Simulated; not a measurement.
Structures of equal composition on the (111)A surface of zinc-blende GaAs (Ga plane on top): 2x2 Si adatom at H3; 2x2 Si adatom at T4. The slabs share one bottom face, and each structure is named by its start. These are constructed structures in small cells; real faces may alloy, dewet or reconstruct in larger ones, and not all known structures of the face are among them. Slabs of about 14 Å with all that they carry, Fermi-Dirac smearing of 0.025 eV. Bottom of the slabs: H caps. Relaxed from the named starts with such symmetry as they have, on meshes of like density; energies extrapolated to zero smearing; no spin-orbit coupling, no U. Spin-polarised runs, if any, are marked in brackets, and their order is one that fits the cell; the others ran without spin. Where a second, spin-polarised start was run, the lower counts.

Host crystal: zinc-blende GaAs, with a band gap (PBE, scalar-relativistic without spin-orbit coupling).

These are PBE (plane waves to 420 eV, PAW) values and carry that method's errors.

Task: Rank these by energy per 1x1 cell (lowest first), as PBE gives it.

Result: 2x2 Si adatom at T4 (0.000 eV [spin, 0.5 μB a cell], no gap over 0.04 eV on the mesh), 2x2 Si adatom at H3 (0.030 eV [spin, 0.6 μB a cell], no gap over 0.04 eV on the mesh)
